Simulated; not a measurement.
**Competing hops of interstitial H in KBr (Fm-3m), charge state +1**

System: interstitial H in KBr (Fm-3m) (charge state +1). These are PBE, PAW (plane waves to 420 eV) values and carry that method's errors.

Settings: 64 host sites, the relaxed PBE lattice, the Γ point alone, smearing 0.01 eV, spin-restricted, no image-charge correction. No zero-point or tunnelling terms. The charge state is imposed; whether it is stable for some Fermi level was not computed. Sites that were not tried may lie lower.

Barriers: single points on a 2×2×2 k-point mesh shifted by half a step at the bands' geometries.

| Route | Start site over the lowest site run (eV) | Hop (Å) | Forward barrier (eV) | Backward barrier (eV) | Neighbours at the start | Neighbours at the saddle | Saddle order | Forward, on the band's own sampling (eV) |
|---|---|---|---|---|---|---|---|---|
| a concerted move, in which H travels most | 0.00 | 2.34 | 0.34 | 0.34 | 2 Br at 1.73 Å | Br at 1.47 Å | inconclusive, on a symmetry element | 0.34 |

Paths come from CI-NEB runs.  A band can be held on a symmetry element, so unchecked saddle points there may be too high. A further band (a concerted move, in which H travels most, 3.31 Å) gave 0.35 eV forward on its own sampling, 0.35 eV above the lowest site run, but a shoulder points to a second hump between its images, so it is not taken as a result.
